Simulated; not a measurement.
# Response to strain in SnO2

Start from SnO₂ in the rutile structure (space group P4_2/mnm, No. 136; a = 4.7692 Å, c = 3.2120 Å). Axes: x, y, z lie along a, b, c of the conventional cell.

Strains are applied to the cell and any free atomic positions relax; under biaxial strain the out-of-plane vector relaxes too.

The values are results of Kohn–Sham DFT with the PBEsol functional, run with PAW and 420 eV plane waves, no spin-orbit coupling, not measurements.

Notes on the quantities. in-plane stress: mean in-plane stress (compression positive).

```csv
case,band gap,in-plane stress,ratio −ε⊥/ε∥
base,0.92 eV,–,–
"biaxial strain +0.60 %, plane normal [001], relaxed out of plane",0.87 eV,-1.7 GPa,–
"biaxial strain +1.20 %, plane normal [001], relaxed out of plane",0.82 eV,-3.3 GPa,0.67
"biaxial strain +1.80 %, plane normal [001], relaxed out of plane",0.77 eV,-4.9 GPa,0.66
"biaxial strain +2.40 %, plane normal [001], relaxed out of plane",(withheld),(withheld),(withheld)
"biaxial strain +3.00 %, plane normal [001], relaxed out of plane",0.69 eV,-7.7 GPa,0.63
```

Fill in the withheld entries from the trend.


- biaxial strain +2.40 %, plane normal [001], relaxed out of plane, band gap: 0.73 eV
- biaxial strain +2.40 %, plane normal [001], relaxed out of plane, in-plane stress: -6.3 GPa
- biaxial strain +2.40 %, plane normal [001], relaxed out of plane, ratio −ε⊥/ε∥: 0.64

No phonon test of stability was made.
